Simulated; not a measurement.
Ge: response to strain

The parent structure is Ge in the diamond structure (space group Fd-3m, No. 227).

```xyz
2
Lattice="0.0000 2.8811 2.8811 2.8811 0.0000 2.8811 2.8811 2.8811 0.0000" Properties=species:S:1:pos:R:3 pbc="T T T"
Ge     2.8811     2.8811     2.8811
Ge     4.3217     4.3217     4.3217
```

Cartesian axes are those of the cell as printed.

Strains are applied to the cell and any free atomic positions relax; under biaxial strain the out-of-plane vector relaxes too.

Calculations: plane-wave PAW DFT at the PBE level (unnamed code 420 eV), without spin-orbit coupling, earlier PAW set.

Candidates:
(a) biaxial strain −4.24 %, plane normal [110], relaxed out of plane
(b) isotropic strain −5.25 %
(c) uniaxial strain ε_xx = +1.66 %
(d) biaxial strain +1.70 %, plane normal [001], relaxed out of plane
(e) uniaxial strain ε_zz = +0.54 %

Notes on the quantities. energy relative to the base: free energy F.

Task: Order them by energy relative to the base, highest first.

Result: (b) isotropic strain −5.25 % (+134 meV/atom), (a) biaxial strain −4.24 %, plane normal [110], relaxed out of plane (+40 meV/atom), (d) biaxial strain +1.70 %, plane normal [001], relaxed out of plane (+4.7 meV/atom), (c) uniaxial strain ε_xx = +1.66 % (+2.1 meV/atom), (e) uniaxial strain ε_zz = +0.54 % (+0.2 meV/atom)

Stability against distortions was not tested.
